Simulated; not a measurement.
System: CdI2 (P3m1, No. 156, 9 atoms in the cell; start mp-570437; another space group than a measured phase of this formula). Method: LDA (PAW).

Run with plane-wave cutoff 500 eV, 12×12×2 k mesh (along the axes of the cell as run), gaussian smearing 0.02 eV, scalar-relativistic PAW data made under PBE.

Cell (relaxed at this level):

```
CdI2
1.0
    4.16393     0.00000     0.00000
   -2.08197     3.60607     0.00000
    0.00000     0.00000    19.97061
Cd I
3 6
Direct
  0.00000   0.00000   0.08329
  0.33333   0.66667   0.41676
  0.33333   0.66667   0.74990
  0.00000   0.00000   0.66527
  0.66667   0.33333   0.83460
  0.66667   0.33333   0.16798
  0.00000   0.00000   0.33211
  0.33333   0.66667   0.99866
  0.66667   0.33333   0.50144
```

### Question
Give the computed band gap.

### Answer

- band gap: 2.07 eV (on the SCF k mesh)

Note: the relaxation could not lower the start's symmetry, so the cell can be a saddle point above a distorted one.

Spin–orbit coupling is not included; with these elements it can move the gap by several tenths of an eV or more.

The computed numbers hold no vibrational or temperature effects.

A start named mp-… is a Materials Project structure, which need not be a measured phase.
